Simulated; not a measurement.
```xyz
12
Lattice="2.7687 0.0000 0.0000 -1.3844 2.3978 0.0000 0.0000 0.0000 27.0454" Properties=species:S:1:pos:R:3 pbc="T T T"
Re     0.0000     0.0000     0.0000
Re     0.0000     1.5985     2.2471
Re     0.0000     3.1970     4.4968
Re     0.0000     0.0000     6.7614
Re     0.0000     1.5985     9.0259
Re     0.0000     3.1970    11.2756
Re     0.0000     0.0000    13.5227
Re     0.0000     3.1970    15.7698
Re     0.0000     1.5985    18.0196
Re     0.0000     0.0000    20.2841
Re     0.0000     3.1970    22.5486
Re     0.0000     1.5985    24.7984
```

All values below come from PBE (plane waves to 420 eV, PAW). Spin–orbit coupling is left out. Its k-point mesh 27×27×4, Fermi–Dirac width 0.1 eV.

Q: This stack holds a planar fault. Which, and at what energy?

A: 2 × twin boundary in 3C of Re (in a parent form that need not be the stable one), layers hccccchccccc; about -290 mJ/m² each.
